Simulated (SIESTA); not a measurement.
```xyz
4
Lattice="2.7060 -1.4113 0.0000 2.7060 1.4113 0.0000 -2.6848 0.0000 4.9293" Properties=species:S:1:pos:R:3 pbc="T T T"
Cu     0.0847    -0.0472     0.0019
Ni    -1.3449     0.0752     2.4616
O      2.3557     0.0089     1.2974
O      0.2893    -0.0369     3.6329
```
Moments meant for the start (each program seeds them in its own way; μB, in the order of the atoms Cu Ni O O): 1.0 2.0 0.0 0.0.

Method of the run: LDA PW92, numerical atomic orbitals DZP, PseudoDojo LDA standard norm-conserving potentials (rewritten from UPF to PSML) in SIESTA 5.4.2.

The set-up and first iterations of a SIESTA log for CuNiO2 (P1, 4 atoms in the cell):

```
reinit: Reading from file input.fdf

reinit: System Name: CuNiO2
reinit: System Label: siesta

NOTE on units for spin output:
{S} is the spin magnetic moment, in units of the Bohr magneton,
assuming a g-factor for the electron spin of exactly 2.
The spin magnetic moment is then numerically equal to the charge inbalance,
in units of electrons, between the spin-up and -down channels.

coor:   Atomic-coordinates input format  =     Cartesian coordinates
coor:                                          (in Angstroms)

siesta: Atomic coordinates (Bohr) and species
siesta:      0.16006  -0.08917   0.00360  1        1
siesta:     -2.54145   0.14214   4.65176  2        2
siesta:      4.45158   0.01681   2.45178  3        3
siesta:      0.54669  -0.06978   6.86528  3        4

siesta: System type = bulk

initatomlists: Number of atoms, orbitals, and projectors:      4    64    62

   [... lines left out ...]
diag: Use parallel 2D distribution                  =   F
diag: Parallel block-size                           = 65
diag: Parallel distribution                         =     1 x     1
diag: Used triangular part                          = Lower
diag: Absolute tolerance                            =  0.100E-15
diag: Orthogonalization factor                      =  0.100E-05
diag: Memory factor                                 =  1.0000

superc: Internal auxiliary supercell:     7 x     7 x     5  =     245
superc: Number of atoms, orbitals, and projectors:    980  15680  15190

                        Single-point calculation

superc: Internal auxiliary supercell:     7 x     7 x     5  =     245
superc: Number of atoms, orbitals, and projectors:    980  15680  15190

outcell: Unit cell vectors (Ang):
        2.706013   -1.411309    0.000000
        2.706013    1.411309    0.000000
       -2.684828    0.000000    4.929255

outcell: Cell vector modules (Ang)   :    3.051934    3.051934    5.613008
outcell: Cell angles (23,13,12) (deg):    115.0942    115.0942     55.0882
outcell: Cell volume (Ang**3)        :     37.6499
new_DM -- step:     1
Initializing Density Matrix...

Attempting to read DM from file... Failed...
DM filled with atomic data (user-defined):

InitMesh: MESH = 30 x 30 x 60 = 54000
InitMesh: Mesh cutoff (required, used) =   350.000   409.489 Ry

stepf: Fermi-Dirac step function
        iscf     Eharris(eV)        E_KS(eV)     FreeEng(eV)     dDmax    Ef(eV) dHmax(eV)
   scf:    1   -10070.464634   -10433.137423   -10433.375589  1.835200  1.795596 91.464225
     spin moment: {S} , |S| = {        0.0        0.0    0.61619 }     0.61619
   scf:    2   -10371.498845   -10553.377665   -10553.570221  1.005032  0.868106 52.695083
     spin moment: {S} , |S| = {        0.0        0.0    3.14112 }     3.14112
   scf:    3   -10627.338484   -10596.965611   -10597.186526  0.518259 -1.257720 26.351176
     spin moment: {S} , |S| = {        0.0        0.0    2.60211 }     2.60211
   scf:    4   -10499.630055   -10582.278716   -10582.457854  0.583232 -2.663254 31.484392
     spin moment: {S} , |S| = {        0.0        0.0    0.82850 }     0.82850
   scf:    5   -10576.193798   -10579.272511   -10579.461615  0.019251 -2.633946 33.133120
     spin moment: {S} , |S| = {        0.0        0.0    0.80569 }     0.80569
   scf:    6   -10618.034729   -10604.420039   -10604.541510  0.202568 -2.891479 14.256846
     spin moment: {S} , |S| = {        0.0        0.0    0.99997 }     0.99997
   scf:    7   -10600.263533   -10602.625286   -10602.754850  0.061400 -2.961636 15.477623
     spin moment: {S} , |S| = {        0.0        0.0    0.99481 }     0.99481
   scf:    8   -10611.014209   -10610.864183   -10611.028655  0.194403 -3.276464  2.233274
     spin moment: {S} , |S| = {        0.0        0.0    1.37222 }     1.37222
   [... lines left out ...]
```

### Question
Will this run converge, and how will it end?

### Answer
The run converged in 33 iterations. Its thresholds were met; that alone does not show that basis and mesh suffice. It ends on: free energy E − TS -10611.2513 eV; Fermi level (on the code's own zero) -3.28 eV; pressure -12.19 GPa; largest force (vector length) 1.352 eV/Å; size of the cell's spin moment 1.08 μB; site moments (μB, in the program's spheres or projections) Cu -0.14, Ni 1.07, O 0.07, O 0.07. The log goes on:

```
   scf:   23   -10611.113500   -10611.113649   -10611.251255  0.000225 -3.281014  0.002225
     spin moment: {S} , |S| = {        0.0        0.0    1.08209 }     1.08209
   [... lines left out ...]
   scf:   30   -10611.113372   -10611.113390   -10611.251257  0.000032 -3.281070  0.000112
     spin moment: {S} , |S| = {        0.0        0.0    1.08162 }     1.08162
   scf:   31   -10611.113396   -10611.113393   -10611.251257  0.000013 -3.281095  0.000078
     spin moment: {S} , |S| = {        0.0        0.0    1.08171 }     1.08171
   scf:   32   -10611.113403   -10611.113398   -10611.251257  0.000012 -3.281112  0.000065
     spin moment: {S} , |S| = {        0.0        0.0    1.08178 }     1.08178
   scf:   33   -10611.113397   -10611.113397   -10611.251257  0.000004 -3.281114  0.000033
     spin moment: {S} , |S| = {        0.0        0.0    1.08178 }     1.08178
SCF Convergence by DM+H criterion
max |DM_out - DM_in|         :     0.0000038600
max |H_out - H_in|      (eV) :     0.0000334978
SCF cycle converged after 33 iterations

Using DM_out to compute the final energy and forces

siesta: E_KS(eV) =           -10611.1134

siesta: E_KS - E_eggbox =    -10611.1134

siesta: Atomic forces (eV/Ang):
     1   -0.208129    0.461069    0.296358
     2   -0.201251   -0.433275   -0.032669
     3    0.320269   -0.086025    1.083263
     4    0.086981    0.055218   -1.347597
   Tot   -0.002130   -0.003013   -0.000645
   Max    1.347597
   Res    0.554007    sqrt( Sum f_i^2 / 3N )
   Max    1.347597    constrained

Stress tensor Voigt[x,y,z,yz,xz,xy] (kbar):      172.59       89.33      103.86        9.34       23.86      -10.51
(Free)E + p*V (eV/cell)   -10614.1164
Target enthalpy (eV/cell)   -10611.2513

siesta: Program's energy decomposition (eV):
siesta: FreeEng =    -10611.251257

siesta: Atomic forces (eV/Ang):
   [... lines left out ...]
siesta: Cell volume =         37.649852 Ang**3
siesta:        -121.92512341        -85.14750261  kBar
   [... lines left out ...]
   4  3.187   0.826   0.036   0.829   0.820   0.778  -0.058  -0.051  -0.022
              0.006   0.006   0.007   0.005   0.006

mulliken: Qtot =       23.959

Mulliken Atomic Populations:
Atom #   charge [q] valence [e]      Sz [e]  Species
     1     0.336852   18.663148   -0.135902  Cu
     2     0.538462   17.461538    1.073878  Ni
     3    -0.430639    6.430639    0.074067  O
     4    -0.444676    6.444676    0.069738  O
 Total     0.000000                1.081781
```

For comparison: a first run was changed to give this one (atoms moved at random), and from it to this one the free energy goes up by 24.7 meV/atom, the pressure goes from -13.52 to -12.19 GPa, the largest force goes from 0.951 to 1.352 eV/Å and the size of the net moment hardly changes (0.26 to 0.27 μB/atom).

The starting cell comes from a database of computed structures (which also holds hypothetical and non-ambient phases and stackings), without a prior relaxation at this level. Its lattice was rescaled by a random factor within 2.5 % of one. For this run, on top of that: atoms moved at random. The moments of Cu and Ni were started parallel, and Cu ends with a small moment opposite to that of Ni; other magnetic orders, such as Ni moments alternating in a larger cell, were not tried. Values carry the incompleteness of an atom-centred basis. With a pressure of about -12 GPa the cell is away from its equilibrium volume at this level. Forces in this geometry exceed 1 eV/Å.

The run was DFT, LDA PW92, numerical atomic orbitals DZP, PseudoDojo LDA standard norm-conserving potentials (rewritten from UPF to PSML). Main settings of its input:

- XC.functional = LDA
- XC.authors = PW92
- potentials = PseudoDojo LDA standard
- PAO.BasisSize = DZP
- PAO.EnergyShift = 0.01 Ry
- MeshCutoff = 350 Ry
- kgrid.MonkhorstPack = 8 8 4
- OccupationFunction = FD
- ElectronicTemperature = 136 meV
- Spin = polarized
- DM.InitSpin = [1 +1.00, 2 +2.00, 3 +0.00, 4 +0.00]
- MaxSCFIterations = 150
